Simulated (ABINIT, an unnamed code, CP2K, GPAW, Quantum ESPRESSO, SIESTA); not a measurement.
**One structure in several programs: CaAlSiH (P1, 4 atoms in the cell)**

Self-consistent single point, at a second geometry (lattice scaled by 0.98). First geometry:

```
CaAlSiH
1.0
    4.14328     0.00000     0.00000
   -2.07164     3.58819     0.00000
    0.00000     0.00000     4.69823
Ca Al Si H
1 1 1 1
Direct
  0.99532   0.99900   0.99846
  0.66927   0.32922   0.45868
  0.33190   0.66752   0.56724
  0.67017   0.33760   0.08232
```

Shared settings, as the unnamed code writes them: kpoints.mp_grid.grid = 8 8 6; scf.occupations.method = fermi_dirac; scf.occupations.width = 0.0015 Ry. Potentials and cutoffs stand in the table.

| code | model | ΔF from the first geometry (meV/atom) | pressure (GPa) | largest force (eV/Å) | gap on the mesh (eV) | cutoff |
|---|---|---|---|---|---|---|
| SIESTA | GGA PBEsol, numerical atomic orbitals DZP, PseudoDojo PBEsol standard norm-conserving potentials (rewritten from UPF to PSML) | 39.0 | 8.77 | 0.412 | 0.289 | grid 400 Ry |
| Quantum ESPRESSO | PBEsol, GBRV 1.5 ultrasoft (PBESOL) pseudopotentials | 0.6 | 2.26 | 0.374 | 0.202 | 40 Ry |
| CP2K | PBEsol, GPW, DZVP-MOLOPT-SR-GTH basis, GTH-PBE potentials (GTH_POTENTIALS) | 6.0 | 3.17 | 0.417 | 0.111 | grid 500 Ry |
| unnamed code | PBEsol, PAW files made with PBE | 1.2 | 2.34 | 0.374 | 0.213 | 30.9 Ry |
| GPAW | PBEsol, GPAW PAW datasets PBEsol (made by gpaw-setup) | 3.3 | 2.73 | 0.378 | 0.214 | 800 eV |
| ABINIT | PBEsol, norm-conserving pseudopotentials (PseudoDojo nc-sr-04 PBEsol standard) | 0.8 | 2.28 | 0.377 | 0.211 | 36 Ha |

Size of the force on each atom (eV/Å): Sizes of forces hide their directions.

```json
[
 {"code": "SIESTA", "Ca1": "0.312", "Al2": "0.410", "Si3": "0.412", "H4": "0.085"},
 {"code": "Quantum ESPRESSO", "Ca1": "0.117", "Al2": "0.374", "Si3": "0.311", "H4": "0.167"},
 {"code": "CP2K", "Ca1": "0.169", "Al2": "0.417", "Si3": "0.323", "H4": "0.069"},
 {"code": "unnamed code", "Ca1": "0.117", "Al2": "0.374", "Si3": "0.311", "H4": "0.172"},
 {"code": "GPAW", "Ca1": "0.120", "Al2": "0.378", "Si3": "0.314", "H4": "0.178"},
 {"code": "ABINIT", "Ca1": "0.115", "Al2": "0.377", "Si3": "0.314", "H4": "0.171"}
]
```

Gaps are read on the mesh.

The spread over the programs that give each value: ΔF from the first geometry within 38.4 meV/atom; pressure within 6.51 GPa; largest force within 0.043 eV/Å; gap on the mesh within 0.178 eV.

SIESTA and CP2K use small atom-centred bases, whose incompleteness enters pressures, forces and empty levels differently from a plane-wave cutoff. The unnamed code's pressure is given at a fixed set of plane waves, as the other plane-wave codes print theirs. In the pressure, SIESTA (by 6.46) lies more than 1 GPa from the median of the plane-wave programs. In the force vectors, SIESTA (by 0.296) and CP2K (by 0.208) lie more than 0.08 eV/Å from the median of the plane-wave programs.

The starting cell comes from a database of computed structures (which also holds hypothetical and non-ambient phases and stackings), without a prior relaxation at this level. Its atoms were displaced at random from the sites of space group no. 156. For this run, on top of that: lattice scaled by 0.98.

Keys are those of the unnamed code.
